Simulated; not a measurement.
A periodic model of liquid or glassy (it is in mid-quench) Si$_{24}$O$_{46}$F$_{4}$: The frame is taken from the quench, at a set temperature of 1440 K (mean kinetic temperature of the ramp that ends there 1505 K), run with the CHGNet potential and a short-range wall. O and F atoms were pushed apart under 1.9 Å during the dynamics, to hinder bonds among them. The volume is set by the preparation, not predicted. It is a model cell: composition and starting density were chosen by hand, and all elements were melted together. The stretch lasted under a few ps.

```xyz
74
Lattice="10.5207 0.0000 0.0000 0.0000 10.5207 0.0000 0.0000 0.0000 10.5207" Properties=species:S:1:pos:R:3 pbc="T T T"
Si     2.9840     4.2791     8.5985
Si     1.9934     0.2558     4.1731
Si     2.1162     3.8951     5.7148
Si     8.8600     6.1322     5.0433
Si     4.4408     1.8019     8.8433
Si     3.5275     6.5826     5.5843
Si     6.3674     3.5953    10.0103
Si     6.7103     9.8340     3.3769
Si     6.2554     3.0309     6.8581
Si     6.1275     5.2206     4.5201
Si    10.3808     3.4592     4.2792
Si     0.7489     5.8922     9.7419
Si     0.9677     8.3352     2.5403
Si    10.3899     8.6890     8.9298
Si     4.3257     7.2474     8.4154
Si     8.1356     1.2631     4.9161
Si     7.3159     6.7173     7.6893
Si     2.2894     3.0243     3.0429
Si     8.3284     5.7940    10.5086
Si     4.4064     9.1786     4.0869
Si     4.5723     4.3829     1.8109
Si     8.7033     8.6113     1.1018
Si     8.9338     8.9570     6.2271
Si     2.3055     8.2523     0.1507
O      0.8139     3.8642     2.9736
O      7.5385     8.1739     6.9657
O      6.0024     9.3462     4.8277
O      8.3196     6.4125     8.9831
O      7.6057     2.2294     6.2268
O      2.2733     8.9798     1.6047
O      6.5319     3.8787     8.3586
O      1.5955     6.7966     0.2167
O      7.3073     0.9036     3.5195
O      2.9393     3.1019     4.5994
O      0.6476     3.2576     5.5621
O      7.4224     9.0384     2.1206
O      0.3410     7.0743     8.7389
O      2.3860     5.4198     5.6514
O      1.2463     9.3623     3.9286
O     10.0692     8.9190     1.9353
O      5.8568     6.7395     8.3725
O      7.6060     4.2587     0.3167
O      3.4992     7.9753     4.4500
O      5.0308     1.9966     7.2353
O      3.6671     3.0421     9.4546
O      7.7290     5.8325     6.5126
O      6.0101     4.0733     5.6584
O      5.9198     2.0117     9.9388
O      1.2478     9.1967     9.5220
O      3.6060     5.7209     8.6096
O      3.7363     7.6057     6.9369
O      9.1557     9.1371    10.0987
O      9.7204     4.9457     4.6367
O      9.9176     9.1095     7.3925
O      5.0111     6.2637     4.8934
O      5.0999     4.5582     0.2309
O      5.6128     4.4213     3.2046
O      3.3897     3.1760     1.7477
O      2.5921     3.5863     7.2052
O      3.6343     0.1781     4.5114
O      1.6749     4.5521     9.5016
O      5.1377     9.6446     2.6370
O      9.2613     2.3820     4.1746
O      1.8177     1.4434     3.1506
O      8.8998    10.2321     5.2911
O      3.7693     8.1374     9.6832
O      9.4419     7.7038     4.9716
O      8.0691     7.0388     1.0324
O      7.4662     5.8955     4.1237
O      9.9657     5.3776     0.0596
F      3.8575     0.3146     9.1088
F      3.6361     5.7018     2.1889
F      1.0107     6.8537     2.8923
F      1.3737     0.6297     5.5237
```

Calculation: PBE, scalar-relativistic without spin-orbit coupling (plane waves to 420 eV, PAW). Sampling: the zone centre alone; Fermi-Dirac width 0.1 eV; no spin polarisation.

Task: What static pressure (without the ions' kinetic part) does the frame have on this sampling and cutoff?

Result: -1.58 GPa

Task: List the forces that the calculation returns.

Result: 
```csv
atom,Fx,Fy,Fz
Si1,-1.19,-0.47,1.56
Si2,2.71,-1.53,0.35
Si3,0.34,-3.24,1.28
Si4,-5.25,2.57,1.46
Si5,3.99,-1.15,0.52
Si6,2.71,4.22,-1.55
Si7,-1.64,0.46,-0.88
Si8,-2.99,0.35,-2.06
Si9,1.38,0.60,0.87
Si10,-1.29,-2.24,-0.40
Si11,-2.57,2.85,-3.07
Si12,-1.10,-1.79,1.00
Si13,0.51,6.10,1.61
Si14,-1.17,-1.39,0.54
Si15,-1.73,-2.37,0.95
Si16,1.95,1.53,-0.39
Si17,0.86,2.60,2.45
Si18,0.33,-1.68,-0.60
Si19,2.42,-1.06,-0.24
Si20,2.26,5.18,-0.03
Si21,-0.07,1.46,1.20
Si22,-1.35,-1.16,0.37
Si23,-3.34,-4.80,-1.92
Si24,0.38,0.96,-4.83
O25,1.38,-1.14,0.35
O26,1.96,2.80,-0.59
O27,0.42,-0.48,-0.43
O28,-1.55,-0.31,-0.04
O29,-0.15,-2.05,-0.83
O30,-0.76,-1.65,-0.28
O31,0.03,-0.29,-1.23
O32,2.15,1.64,2.58
O33,-0.38,-1.37,1.42
O34,1.00,0.93,-2.00
O35,2.20,-0.34,3.98
O36,2.15,1.12,-0.16
O37,-1.35,0.33,-2.04
O38,0.87,5.23,-0.95
O39,-0.82,-1.83,-2.56
O40,1.03,-1.32,0.54
O41,-0.43,0.89,0.12
O42,0.88,1.54,-0.71
O43,-2.25,-2.91,1.05
O44,-0.61,-0.34,1.66
O45,-1.16,0.12,-1.20
O46,3.22,-2.67,-3.55
O47,-0.55,-0.94,1.11
O48,-1.32,-0.40,-0.63
O49,2.40,0.38,2.08
O50,1.24,1.10,-0.71
O51,-0.41,-0.91,-1.04
O52,0.21,-0.93,-0.85
O53,1.77,-1.38,-0.59
O54,2.78,0.70,3.66
O55,-2.38,0.50,2.04
O56,1.19,-0.90,1.70
O57,-1.72,-1.21,-3.92
O58,-0.36,0.75,2.44
O59,0.42,-0.69,0.40
O60,-0.59,-2.72,-0.74
O61,-2.23,0.58,-0.35
O62,-0.09,-0.46,0.80
O63,-2.26,-2.95,0.43
O64,-0.76,1.19,-2.17
O65,-1.78,3.47,-0.60
O66,-1.01,-0.01,0.94
O67,-1.01,-0.46,2.16
O68,0.77,-0.36,-0.66
O69,2.80,1.51,-0.87
O70,-0.96,0.01,0.05
F71,0.50,1.72,-0.52
F72,0.71,-0.71,-0.59
F73,-0.02,-1.76,0.53
F74,-1.34,0.98,2.57
```
(forces in eV/Å)
